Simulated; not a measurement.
## Lattice parameter a of CsCl-type AlRh (structure not from a measured cell) at several levels of theory

No measured value is used here.

| level (code) | value (Å) |
|---|---|
| LDA | 2.949 |
| PBE | 3.002 |
| PBEsol | ? |
| r²SCAN | 2.978 |

**Question.** What belongs in the gaps?

**Answer.** 
- PBEsol, value (Å): 2.972

LDA, PBE, PBEsol, r²SCAN: the relaxation could not lower the start's symmetry, so the cell can be a saddle point above a distorted one. The program's density-functional and Hartree–Fock values are scalar-relativistic unless marked +SOC, with PAW data made under PBE.
